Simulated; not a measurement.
Start from GaN in the zinc blende structure (space group F-43m, No. 216; a = 4.549 Å). Axes: x, y, z lie along the cube axes.

One thing is altered: biaxial strain −1.06 %, plane normal [001], relaxed out of plane (Cartesian); in-plane vectors clamped, the third vector and the atoms free.

Levels (PAW): PBE (420 eV, without spin-orbit coupling); r2SCAN (500 eV, no SOC).

The geometry is relaxed with PBE.

| Property | Result |
|---|---|
| PBE width of the top valence band | 3.59 eV |
| PBE electron mass | 0.15 mₑ (at Γ) |
| PBE lowest conduction level above the VBM at special points | Γ 1.57 eV; X 3.27 eV; M 3.41 eV; N 4.48 eV |

With r2SCAN at the same geometry, the width of the top valence band grows by 0.06 eV, from 3.59 eV to 3.65 eV; the electron mass becomes 0.16 mₑ (at Γ) (PBE: 0.15 mₑ (at Γ)); the lowest conduction level above the VBM at special points becomes Γ 1.98 eV; X 3.69 eV; M 3.83 eV; N 5.01 eV (PBE: Γ 1.57 eV; X 3.27 eV; M 3.41 eV; N 4.48 eV).

Single points use the geometry relaxed with PBE. The levels and masses belong to the bands next to the band gap. Masses are band curvatures over ±0.01 Å⁻¹ around the edge. Whether these cells are dynamically stable was not tested. This is not the structure that GaN has at room temperature and ambient pressure. Labels are those of the standard path for the cell's own space group.
